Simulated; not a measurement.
A self-consistent single point of KRb₂BiF₆ (P1, 10 atoms in the cell) with the unnamed code.

Computed with PBE0, default PAW files made with PBE (plane waves; the unnamed code).

```
CELL_PARAMETERS angstrom
      0.00000     4.81468     4.81468
      4.81468     0.00000     4.81468
      4.81468     4.81468     0.00000
ATOMIC_POSITIONS crystal
  K  0.49484 0.50067 0.49456
  Rb 0.75397 0.74654 0.75387
  Rb 0.24772 0.25770 0.24594
  Bi 0.00955 0.00620 0.99185
  F  0.23681 0.76001 0.76617
  F  0.76268 0.22831 0.23791
  F  0.76642 0.23427 0.77138
  F  0.23301 0.76576 0.23751
  F  0.76387 0.75830 0.23741
  F  0.23113 0.24224 0.76341
```

Reference input (self-consistent single point, DFT, HSE06, plane waves, default PAW files made with PBE): basis.ecutwfc = 420 eV; kpoints.mp_grid.grid = 2 2 2; hamiltonian.xc = hse06; hamiltonian.pseudopotentials = {kind: paw} (the program's default PAW files); scf.occupations.method = gaussian; scf.occupations.width = 0.01 eV. This run's input differs from it in these lines:

Unnamed-code input:
```diff
@@ -22,3 +22,3 @@
 hamiltonian:
-  xc: hse06
+  xc: pbe0
   pseudopotentials: { kind: paw }
```

Output (repeated stretches shortened):

```
   [... inner SCF lines left out ...]
SCF 1 stopped early in 3 iterations: F = -25328.762508 eV  dr2 = 5.28e-5
Functional: x = 0.75 pbe(κ = 0.804, μ = 0.2195149727645171) + 0.25 exact, c = pbe(β = 0.06672455060314922)
Exchange kernel: α = 0.2500, full range, Wigner–Seitz truncation, v(0) = 5102.6355 eV·Å³, q-mesh 2×2×2, nearest image of the exchange supercell L = 13.62 Å, …
SCF 2 stopped early in 6 iterations: F = -25334.196720 eV  dr2 = 6.83e-6
hybrid outer 1: dexx = +3.582e-2 eV, tail = 7.95e-5 eV
   [... lines left out ...]
hybrid outer 2: dexx = +1.745e-6 eV, tail = 4.76e-8 eV, Δε = 4.21e-3 eV (about 1.23e-4 eV left of the loop's levels), ΔF = 1.32e-2 eV/Å (tail 1.52e-3)
Exchange kernel: α = 0.2500, full range, Wigner–Seitz truncation, v(0) = 5102.6355 eV·Å³, q-mesh 2×2×2, nearest image of the exchange supercell L = 13.62 Å, …
SCF 4 converged in 2 iterations: F = -25334.197120 eV  dr2 = 9.95e-10
hybrid outer 3: dexx = +1.363e-9 eV, tail = 2.30e-9 eV, Δε = 1.19e-4 eV (about 3.32e-5 eV left of the loop's levels), ΔF = 1.87e-4 eV/Å (tail 2.76e-4)
hybrid SCF converged: 3 outer / 14 inner (+3 warm-up), last move |dexx| = 1.36e-9 eV, tail = 2.30e-9 eV
Stability not checked (fock_operator)
Free energy (F): -25334.197120 eV
Frozen-core exchange: fock
Internal energy: -25334.197120 eV  (E = F + TS)
E sigma→0 (E₀):  -25334.197120 eV
Fermi energy:    4.648241 eV
--- Forces (eV/Å), atoms counted from 1 ---
  atom   1  K      0.04821566     0.23415858     0.18100791
  atom   2  Rb    -0.03219540    -0.00952811     0.03981818
  atom   3  Rb    -0.00652838    -0.00353407     0.04732098
  atom   4  Bi    -0.00862303     0.01813071    -1.10715482
   [... lines left out ...]
  atom  10  F      0.02464383     0.00175820     0.00884428
--- Stress (GPa, compression-positive) ---
       -0.917007       0.008269       0.011331
        0.008269      -0.521775       0.011490
        0.011331       0.011490      -0.962923
  P = ⅓ Tr σ = -0.8006 GPa (-8.006 kbar)
  The stress holds the Pulay correction. Without it, at fixed plane waves, as pw.x and ABINIT print it: P = -0.9632 GPa
```

The run converged, with 17 iterations in all over 4 SCF loops. Against the reference run the pressure hardly changes (-0.79 to -0.80 GPa), the largest force hardly changes (1.104 to 1.107 eV/Å) and the gap on the mesh goes from 6.162 to 6.913 eV.

The starting cell comes from a database of computed structures (which also holds hypothetical and non-ambient phases and stackings), without a prior relaxation at this level. Its atoms were displaced at random from the sites of space group no. 225. Spin-orbit coupling is off. Forces in this geometry exceed 1 eV/Å. The unnamed code's pressure includes its estimate of the finite-basis (Pulay) stress.

Cost on one core of a shared machine: roughly 2 min.
